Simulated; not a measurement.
CsPbBr3: response to strain

Start from CsPbBr3 in the cubic perovskite structure (space group Pm-3m, No. 221; a = 5.7702 Å). Axes: x, y, z lie along the cube axes.

Strains are applied to the cell and any free atomic positions relax; under biaxial strain the out-of-plane vector relaxes too.

All numbers come from an electronic-structure code, LDA, PAW, cutoff 420 eV, no spin-orbit coupling.

Notes on the quantities. energy relative to the base: free energy F.

```tsv
biaxial strain, plane normal [001], relaxed out of plane (%)	energy relative to the base (meV/atom)
-3	16.4
-2.4	?
-1.8	5.6
-1.2	2.4
-0.6	0.6
0	0.0
```

Task: Fit ΔE = Aε² + Bε³ (ε in %) to the rows shown and predict the withheld row.

Result: Least squares on the printed values gives A = 1.58 and B = -0.080 meV/atom (largest residual 0.0 meV/atom); this predicts 10.2 meV/atom, and the run gives 10.3 meV/atom, in agreement.

Stability against distortions was not tested. Many cubic perovskites are stable only at high temperature; tilts and polar distortions were not tested. This is not the structure that CsPbBr3 has at room temperature and ambient pressure.
